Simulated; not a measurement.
The reference is HfS2 in the CdI2 type structure (space group P-3m1, No. 164; a = 3.547 Å, c = 5.577 Å; layered, stacked along the Cartesian z axis). Axes: x lies along a and z along c of the hexagonal cell.

Computed with PBEsol-D3(BJ) (PAW; 420 eV plane waves; without spin-orbit coupling).

Before the change:

| Quantity | Value |
|---|---|
| Smallest direct gap | 1.50 eV |

Modification: uniaxial strain ε_zz = −2.50 %, all other strain components held at zero; the atoms relax in the strained cell.

### Question
What happens to the largest internal atomic displacement?

### Answer
The largest internal atomic displacement comes out as 0.029 Å.

### Question
Estimate the effect on the smallest direct gap.

### Answer
The smallest direct gap falls by 0.09 eV, from 1.50 eV to 1.41 eV.

Spin-orbit coupling, missing from the scalar runs, can matter with Hf. Stability against distortions was not tested. The fundamental gap is indirect and smaller than the direct one: 0.45 eV before the strain and 0.29 eV under it. Semilocal functionals such as PBEsol usually underestimate gaps. The reference cell was relaxed with PBEsol-D3(BJ), which makes both a and c shorter than measured; the short c lowers the gaps further.
